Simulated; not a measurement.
Starting structure for the (113) surface of germanium, 1 pair of surface atoms bonded, Si on one of 4 atoms under the surface, Cl on every dangling bond (bottom of the slab: built like the top, H on every dangling bond, free).

```yaml
crystal:
  lattice:
    - [8.14587, 0.00000, 0.00000]
    - [2.03647, 6.75420, 0.00000]
    - [0.00000, 0.00000, 30.50000]
  atoms:
    - { symbol: Ge, position: [0.09679, 0.00000, 0.31222] }
    - { symbol: Ge, position: [0.40321, 0.00000, 0.31222] }
    - { symbol: Ge, position: [0.40909, 0.36364, 0.32646] }
    - { symbol: Ge, position: [0.90909, 0.36364, 0.32646] }
    - { symbol: Ge, position: [0.13636, 0.45455, 0.36916] }
    - { symbol: Ge, position: [0.63636, 0.45455, 0.36916] }
    - { symbol: Ge, position: [0.54545, 0.81818, 0.38340] }
    - { symbol: Ge, position: [0.04545, 0.81818, 0.38340] }
    - { symbol: Ge, position: [0.27273, 0.90909, 0.42610] }
    - { symbol: Ge, position: [0.77273, 0.90909, 0.42610] }
    - { symbol: Ge, position: [0.68182, 0.27273, 0.44034] }
    - { symbol: Ge, position: [0.18182, 0.27273, 0.44034] }
    - { symbol: Ge, position: [0.40909, 0.36364, 0.48304] }
    - { symbol: Ge, position: [0.90909, 0.36364, 0.48304] }
    - { symbol: Ge, position: [0.81818, 0.72727, 0.49728] }
    - { symbol: Ge, position: [0.31818, 0.72727, 0.49728] }
    - { symbol: Ge, position: [0.54545, 0.81818, 0.53998] }
    - { symbol: Ge, position: [0.04545, 0.81818, 0.53998] }
    - { symbol: Ge, position: [0.95455, 0.18182, 0.55422] }
    - { symbol: Ge, position: [0.45455, 0.18182, 0.55422] }
    - { symbol: Si, position: [0.68182, 0.27273, 0.59693] }
    - { symbol: Ge, position: [0.18182, 0.27273, 0.59693] }
    - { symbol: Ge, position: [0.09091, 0.63636, 0.61116] }
    - { symbol: Ge, position: [0.59091, 0.63636, 0.61116] }
    - { symbol: Ge, position: [0.81818, 0.72727, 0.65387] }
    - { symbol: Ge, position: [0.31818, 0.72727, 0.65387] }
    - { symbol: Ge, position: [0.13048, 0.09091, 0.66810] }
    - { symbol: Ge, position: [0.82407, 0.09091, 0.66810] }
    - { symbol: H, position: [0.05757, 0.93942, 0.26469] }
    - { symbol: H, position: [0.47272, 0.93942, 0.26469] }
    - { symbol: H, position: [0.38048, 0.47809, 0.28165] }
    - { symbol: H, position: [0.88048, 0.47809, 0.28165] }
    - { symbol: Cl, position: [0.85864, 0.56544, 0.71722] }
    - { symbol: Cl, position: [0.35864, 0.56544, 0.71722] }
    - { symbol: Cl, position: [0.18595, 0.17656, 0.73531] }
    - { symbol: Cl, position: [0.72577, 0.17656, 0.73531] }
```

Computed with PBE (plane waves to 420 eV, PAW).

Model: 36-atom slab, 14.4 Å thick at the start with caps and adatoms, 4x4x1 mesh, Fermi-Dirac 0.025 eV, dipole correction, 4 atoms held, the rest relaxed; no symmetry held; no spin, no spin-orbit, no U. Held atoms (counted from 1): 13, 14, 15, 16.

### Question
Which atoms move most when this structure relaxes, how far, and what energy is gained?

### Answer
the energy falls by 0.87 eV. It is one candidate, not shown to be the stable structure of the face. Moves over a fifth of the largest (Å, atoms counted from 1):

```csv
atom,Δx,Δy,Δz
Cl36,-0.18,-0.06,-0.30
H29,-0.14,-0.12,0.30
Cl35,0.15,-0.11,-0.26
H30,0.06,-0.13,0.24
Cl33,0.03,0.24,-0.08
Ge28,-0.06,-0.02,-0.21
Cl34,-0.05,0.18,-0.08
Ge1,-0.04,0.08,0.17
Ge27,0.02,-0.08,-0.16
Ge2,0.01,0.05,0.15
Ge23,-0.02,-0.11,-0.09
Ge25,0.05,0.06,-0.12
Ge5,0.02,0.10,0.07
Ge26,-0.07,0.02,-0.11
H31,-0.08,-0.08,0.04
H32,0.09,-0.03,0.07
Ge3,-0.08,-0.06,0.05
Ge4,0.08,-0.01,0.07
Ge6,-0.02,-0.08,-0.05
Ge8,0.05,0.07,0.04
Ge7,-0.06,-0.06,-0.05
Ge20,0.06,0.00,0.06
Si21,0.05,0.06,0.01
Ge22,-0.03,-0.07,-0.03
```

Path of the relaxation:

```tsv
step	E − E_final (eV)	largest force component (eV/Å)
1	0.868	1.060
2	0.118	0.502
3	0.013	0.179
4	0.005	0.096
5	0.000	0.010
6	0.000	0.010
```
